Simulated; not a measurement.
## ZnSiP2, response to strain

The parent structure is ZnSiP$_{2}$ in the chalcopyrite structure (space group I-42d, No. 122; a = 5.3531 Å, c = 10.4452 Å). Axes: x, y, z lie along a, b, c of the conventional cell.

Strains are applied to the cell and any free atomic positions relax; under biaxial strain the out-of-plane vector relaxes too.

All numbers come from PBEsol (plane waves to 420 eV, PAW, no spin-orbit coupling).

Notes on the quantities. energy relative to the base: free energy F.

| case | out-of-plane strain | hole mass | shortest interatomic distance | energy relative to the base |
|---|---|---|---|---|
| base | – | 0.16 mₑ along c, 0.37 mₑ across (at Γ) | 2.255 Å | 0 meV/atom |
| biaxial strain +0.75 %, plane normal [001], relaxed out of plane | -0.73 % | 0.16 mₑ out of plane, 0.37 mₑ in plane (at Γ) | 2.259 Å | +0.9 meV/atom |
| biaxial strain +1.50 %, plane normal [001], relaxed out of plane | ? | 0.16 mₑ out of plane, 0.36 mₑ in plane (at Γ) | ? | ? |
| biaxial strain +2.25 %, plane normal [001], relaxed out of plane | -2.22 % | 0.16 mₑ out of plane, 0.36 mₑ in plane (at Γ) | 2.267 Å | +7.9 meV/atom |
| biaxial strain +3.00 %, plane normal [001], relaxed out of plane | -2.98 % | 0.16 mₑ out of plane, 0.36 mₑ in plane (at Γ) | 2.271 Å | +14 meV/atom |

Question: What belongs in the blanks?

Answer: 
- biaxial strain +1.50 %, plane normal [001], relaxed out of plane, out-of-plane strain: -1.47 %
- biaxial strain +1.50 %, plane normal [001], relaxed out of plane, shortest interatomic distance: 2.263 Å
- biaxial strain +1.50 %, plane normal [001], relaxed out of plane, energy relative to the base: +3.6 meV/atom

The levels and masses belong to the bands next to the band gap. Effective masses come from finite differences of ±0.01 Å⁻¹. Stability against distortions was not tested.

The program is a code for electronic structure.
